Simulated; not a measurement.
Defect calculation: Te on the S site in zinc-blende ZnS

Level of theory: PBE, PAW (plane waves to 420 eV). The supercell holds 64 host sites (2×2×2 repeats of a cell of 8 atoms), with a 2×2×2 shifted k-point sampling for the final energies. Site at the start: the S site. Energies of charged states are corrected for periodic images (point charge plus alignment at distant sites). Dielectric constants: PBE linear response of the host. Host gap at this level: 2.01 eV. These values are not converged in cell size to better than tenths of an eV. The semilocal functional narrows the gap, so deep levels can fall outside it. Spin–orbit coupling is left out, which matters for these heavy elements. Each state is the lowest found from its start.

Charges with a result: +1, 0, −1. Others weren't obtained, and one of them could lie lower, also by skipping a charge.

```tsv
charge	moment (μB)	largest move off a lattice site (Å)	image correction with alignment (eV)
+1*	1.0	0.25	–
0	not spin-polarised	0.21	0.00
−1*	quenched	0.23	–
```

* At this level the carrier isn't localised at the defect: at charge +1 holes occupy the valence band; at charge −1 electrons occupy the conduction band. Such a state is shallow or no state of the defect, and this cell gives it no level.

Starting moments that weren't kept: charge −1 began with 1 μB and ended with 0.0.
